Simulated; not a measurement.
Consider a 54-atom cell of (Zn,Cd)Se started in the zinc blende structure, site fractions Zn 0.185, Cd 0.815, short-range order -0.02 among the nearest mixed sites of the first mixed sublattice (0 is random, a negative value favours unlike neighbours), space group P1 at the end. Its start:

```xyz
54
Lattice="0.0001 9.1855 9.1856 9.1853 0.0000 9.1856 9.1852 9.1855 0.0001" Properties=species:S:1:pos:R:3 pbc="T T T"
Zn     0.0028    -0.0267     0.0338
Cd     3.0593     2.9909    -0.0012
Cd     6.1790     6.1812     0.0478
Cd     3.1105    -0.0587     2.9510
Cd     6.1399     3.0312     3.0406
Cd     9.1688     6.1614     2.9816
Cd     6.1767    -0.0111     6.1185
Cd     9.1721     3.0239     6.1476
Cd    12.2715     6.1067     6.0857
Cd    -0.0452     3.0339     3.0291
Cd     3.0960     6.1525     3.0855
Zn     6.1559     9.1885     3.0349
Cd     3.0802     3.1005     6.1546
Cd     6.0915     6.1655     6.1501
Cd     9.1214     9.1835     6.1228
Cd     6.1231     3.0639     9.2032
Cd     9.1193     6.1331     9.1988
Cd    12.2807     9.2055     9.2193
Cd     0.0179     6.1983     6.1557
Cd     3.0695     9.1328     6.1834
Cd     6.0952    12.2162     6.0955
Zn     3.0888     6.1835     9.2171
Zn     6.0911     9.1286     9.2112
Cd     9.1848    12.2557     9.2310
Zn     6.0951     6.1500    12.1910
Cd     9.1213     9.1776    12.2424
Cd    12.2892    12.2784    12.2170
Se     1.4361     1.4319     1.4551
Se     4.5948     4.5876     1.5159
Se     7.6625     7.8295     1.5328
Se     4.5816     1.5089     4.5910
Se     7.6549     4.6126     4.5954
Se    10.7102     7.6709     4.5733
Se     7.7368     1.4300     7.7651
Se    10.7134     4.5935     7.6690
Se    13.7907     7.6548     7.6522
Se     1.5057     4.5968     4.5877
Se     4.6927     7.7630     4.5104
Se     7.5611    10.6342     4.5011
Se     4.5167     4.7035     7.7653
Se     7.5499     7.7386     7.7467
Se    10.7054    10.7159     7.6594
Se     7.5489     4.6752    10.7997
Se    10.7058     7.6565    10.7219
Se    13.8831    10.6431    10.8068
Se     1.5371     7.6543     7.8393
Se     4.6838    10.6052     7.7429
Se     7.6499    13.7751     7.6450
Se     4.6713     7.5731    10.6324
Se     7.5547    10.6130    10.6148
Se    10.8226    13.8818    10.6297
Se     7.5580     7.5514    13.6806
Se    10.7406    10.6984    13.7683
Se    13.8801    13.8667    13.6704
```

The mixing enthalpy is taken against the end members in the zinc blende type (which need not be the stable form of CdSe), relaxed in the same cell and mesh.

These are PBE (plane waves to 420 eV, PAW) values and carry that method's errors. Spin–orbit coupling is left out; PBE gaps are too small against experiment. Its k-point mesh 2×2×2 shifted by 0.5, 0.5, 0.5, Fermi–Dirac width 0.01 eV.

**Question.** Predict the alloy's volume, bond lengths, mixing enthalpy and gap.

**Answer.** volume per atom: 28.50 Å³
Cd–Se bonds (within 1.22 times the sum of covalent radii): 2.676 Å on average, from 2.653 to 2.711 (88)
Se–Zn bonds (within 1.22 times the sum of covalent radii): 2.519 Å on average, from 2.492 to 2.547 (20)
mixing enthalpy per site of the mixed sublattice: 16 meV
departure of the mean lattice parameter from Vegard's line: under 0.15 %, inside the noise of the relaxations
PBE gap over the mesh and listed points off it: 0.56 eV
